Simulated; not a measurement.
Structure of molten Si26O36C8 (periodic cell): The frame is taken from the liquid, at a set temperature of 3300 K (mean kinetic temperature of the stretch 3532 K), run with the CHGNet potential and a short-range wall. O atoms were pushed apart under 1.9 Å during the dynamics, to hinder bonds among them. The volume is set by the preparation, not predicted. It is a model cell: composition and starting density were chosen by hand, and all elements were melted together. Levels lie close to the Fermi energy in this frame, and no moments were tried. The stretch lasted under a few ps.

```yaml
crystal:
  lattice:
    - [9.86015, 0.00000, 0.00000]
    - [0.00000, 9.86015, 0.00000]
    - [0.00000, 0.00000, 9.86015]
  atoms:
    - { symbol: Si, position: [0.48290, 0.22844, 0.44715] }
    - { symbol: Si, position: [0.59647, 0.05663, 0.64942] }
    - { symbol: Si, position: [0.34837, 0.57432, 0.45566] }
    - { symbol: Si, position: [0.11810, 0.62387, 0.90467] }
    - { symbol: Si, position: [0.57015, 0.52839, 0.08174] }
    - { symbol: Si, position: [0.31306, 0.13890, 0.81066] }
    - { symbol: Si, position: [0.78431, 0.91502, 0.53332] }
    - { symbol: Si, position: [0.85229, 0.24965, 0.86968] }
    - { symbol: Si, position: [0.26013, 0.78705, 0.90269] }
    - { symbol: Si, position: [0.45718, 0.74404, 0.29293] }
    - { symbol: Si, position: [0.81048, 0.67474, 0.69325] }
    - { symbol: Si, position: [0.15942, 0.23496, 0.50803] }
    - { symbol: Si, position: [0.94149, 0.51908, 0.28359] }
    - { symbol: Si, position: [0.57078, 0.29403, 0.24341] }
    - { symbol: Si, position: [0.65653, 0.86468, 0.21744] }
    - { symbol: Si, position: [0.22523, 0.88393, 0.39908] }
    - { symbol: Si, position: [0.96467, 0.92192, 0.29053] }
    - { symbol: Si, position: [0.66770, 0.43826, 0.45162] }
    - { symbol: Si, position: [0.90396, 0.57840, 0.97667] }
    - { symbol: Si, position: [0.21744, 0.35518, 0.03140] }
    - { symbol: Si, position: [0.60305, 0.27172, 0.90314] }
    - { symbol: Si, position: [0.23618, 0.42721, 0.32417] }
    - { symbol: Si, position: [0.38134, 0.00383, 0.13716] }
    - { symbol: Si, position: [0.09110, 0.16726, 0.22589] }
    - { symbol: Si, position: [0.05006, 0.46953, 0.73175] }
    - { symbol: Si, position: [0.68700, 0.18736, 0.37679] }
    - { symbol: O, position: [0.30800, 0.72879, 0.35375] }
    - { symbol: O, position: [0.66070, 0.91932, 0.41779] }
    - { symbol: O, position: [0.09534, 0.74706, 0.99973] }
    - { symbol: O, position: [0.83545, 0.81874, 0.64331] }
    - { symbol: O, position: [0.94407, 0.91988, 0.45998] }
    - { symbol: O, position: [0.31867, 0.39260, 0.18869] }
    - { symbol: O, position: [0.31834, 0.23930, 0.38755] }
    - { symbol: O, position: [0.10903, 0.37232, 0.56113] }
    - { symbol: O, position: [0.78132, 0.57078, 0.46182] }
    - { symbol: O, position: [0.44236, 0.14414, 0.57887] }
    - { symbol: O, position: [0.88465, 0.58802, 0.12753] }
    - { symbol: O, position: [0.75350, 0.21870, 0.00605] }
    - { symbol: O, position: [0.15180, 0.50968, 0.01358] }
    - { symbol: O, position: [0.31438, 0.86172, 0.05821] }
    - { symbol: O, position: [0.13703, 0.70829, 0.63615] }
    - { symbol: O, position: [0.34709, 0.13689, 0.02787] }
    - { symbol: O, position: [0.22721, 0.36034, 0.86872] }
    - { symbol: O, position: [0.66809, 0.69666, 0.78723] }
    - { symbol: O, position: [0.07198, 0.28214, 0.10100] }
    - { symbol: O, position: [0.34182, 0.62481, 0.62376] }
    - { symbol: O, position: [0.55098, 0.02711, 0.14084] }
    - { symbol: O, position: [0.95785, 0.37606, 0.81918] }
    - { symbol: O, position: [0.82534, 0.84235, 0.18061] }
    - { symbol: O, position: [0.24788, 0.93152, 0.57097] }
    - { symbol: O, position: [0.61529, 0.83030, 0.96941] }
    - { symbol: O, position: [0.49520, 0.39587, 0.98914] }
    - { symbol: O, position: [0.30453, 0.02907, 0.29513] }
    - { symbol: O, position: [0.84778, 0.96507, 0.86706] }
    - { symbol: O, position: [0.20079, 0.87883, 0.76712] }
    - { symbol: O, position: [0.93460, 0.06428, 0.21984] }
    - { symbol: O, position: [0.73429, 0.28633, 0.25030] }
    - { symbol: O, position: [0.05432, 0.22019, 0.38049] }
    - { symbol: O, position: [0.71404, 0.16811, 0.61645] }
    - { symbol: O, position: [0.51573, 0.58927, 0.46384] }
    - { symbol: O, position: [0.10194, 0.53119, 0.31023] }
    - { symbol: O, position: [0.69230, 0.38740, 0.61746] }
    - { symbol: C, position: [0.70631, 0.27801, 0.71260] }
    - { symbol: C, position: [0.69323, 0.74345, 0.91818] }
    - { symbol: C, position: [0.86090, 0.58737, 0.57171] }
    - { symbol: C, position: [0.19528, 0.61047, 0.65684] }
    - { symbol: C, position: [0.72213, 0.59031, 0.99045] }
    - { symbol: C, position: [0.92752, 0.05608, 0.84053] }
    - { symbol: C, position: [0.50009, 0.12542, 0.81847] }
    - { symbol: C, position: [0.31206, 0.91668, 0.69094] }
```

Calculation: PBE, scalar-relativistic without spin-orbit coupling (plane waves to 420 eV, PAW). Sampling: the zone centre alone; Fermi-Dirac width 0.1 eV; no spin polarisation. One k-point is coarse where levels lie close to the Fermi energy, as here: forces can move by some tenths of an eV/Å on a denser mesh.

Task: What static pressure (without the ions' kinetic part) does the frame have on this sampling and cutoff?

Result: 4.72 GPa

Task: List the forces that the calculation returns.

Result: 
```
atom     Fx     Fy     Fz
----  -----  -----  -----
Si1   -3.29   1.10  -0.41
Si2   -3.46  -1.12   2.44
Si3    2.21   0.66   3.48
Si4    0.40  -3.72  -1.73
Si5   -0.67   0.04   0.44
Si6    0.63   0.60   0.84
Si7   -1.25   2.62  -2.86
Si8    0.83  -0.58  -1.94
Si9    0.51   2.27   2.81
Si10   4.66  -0.83  -3.07
Si11  -2.62   0.43   8.44
Si12   1.95  -4.01   0.83
Si13  -1.75  -0.97  -1.09
Si14  -4.41   4.34  -5.40
Si15   1.04   1.55  -0.38
Si16  -0.73   2.95   0.17
Si17  -0.82  -2.02  -0.34
Si18  -1.79   0.49   2.30
Si19  -1.11   0.46  -5.33
Si20  -0.27   0.67   0.98
Si21  -2.98  -1.93  -0.41
Si22  -0.04  -0.18   0.50
Si23  -0.53   1.14  -2.09
Si24  -2.30  -1.65  -1.12
Si25   3.36   2.21  -4.59
Si26   5.65  -3.74   2.95
O27   -3.33  -0.49   2.29
O28    0.80  -1.13  -1.98
O29   -0.02   4.31   0.41
O30    1.24   2.26   1.83
O31   -2.27   0.75  -0.95
O32   -1.72  -0.20  -3.30
O33   -1.51   2.92   1.75
O34   -1.21   3.75   3.30
O35    0.40  -0.30  -0.75
O36    2.13  -1.60   0.23
O37    2.19  -0.57   7.99
O38   -1.07   2.23  -3.01
O39    0.02  -0.43   3.37
O40    1.01   0.87  -0.35
O41   -4.64   4.52  -2.42
O42   -1.64  -0.11   0.52
O43    1.82  -3.57  -1.56
O44    0.42   1.31   0.01
O45    1.00  -0.33   0.22
O46   -1.75  -1.93  -1.35
O47    0.41  -2.11   1.97
O48   -2.73  -3.44   2.60
O49   -0.16   0.71   2.60
O50    1.03   0.07  -3.48
O51    2.47  -1.18  -0.79
O52    2.72  -0.59  -1.15
O53    0.09  -3.68  -0.64
O54    2.68   2.91  -0.72
O55    1.41   0.35   2.74
O56    2.43   2.57  -0.76
O57    2.03  -0.75  -0.91
O58   -0.09   0.35  -1.16
O59    1.47   1.27   2.48
O60    0.72  -0.52  -1.94
O61    1.91  -0.18  -0.33
O62    0.25   0.54   2.19
C63    0.59   1.72  -0.94
C64   -4.23  -3.16   1.43
C65    3.13  -4.96  -4.68
C66    3.37  -4.54   0.65
C67   -2.69   1.64  -1.85
C68   -2.35  -2.04   0.90
C69    2.81   1.56   0.62
C70   -2.36   0.42  -0.47
```
(forces in eV/Å)
